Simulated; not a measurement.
A 32-atom cell of (Si,Ge) started in the diamond structure, site fractions Si 0.125, Ge 0.875, short-range order 0.00 among the nearest mixed sites (0 is random, a negative value favours unlike neighbours), space group P1 at the end. The mixed sublattice has 32 sites.

The mixing enthalpy is taken against the end members in the diamond type, relaxed in the same cell and mesh.

Method: PBE (plane waves to 420 eV, PAW). Scalar-relativistic, without spin–orbit coupling; PBE gaps are too small against experiment. Its k-point mesh 3×3×3, Fermi–Dirac width 0.01 eV.

```
cell   energy at zero smearing (eV)
-----  ----------------------------
Si                       -20345.921
Ge                      -137439.454
Ge7Si                   -122802.492
```

Question: Work out the mixing enthalpy per mixed site and the interaction parameter Ω of a regular solution.

Answer: With x = 28/32 of the second end member, ΔH = [-122802.492 − 4/32 × (-20345.921) − 28/32 × (-137439.454)] / 32 = 8.4 meV against the separate end members. Ω = ΔH / x(1 − x) = 77 meV, which puts the top of the miscibility gap of this model at Ω / 2k = 450 K.
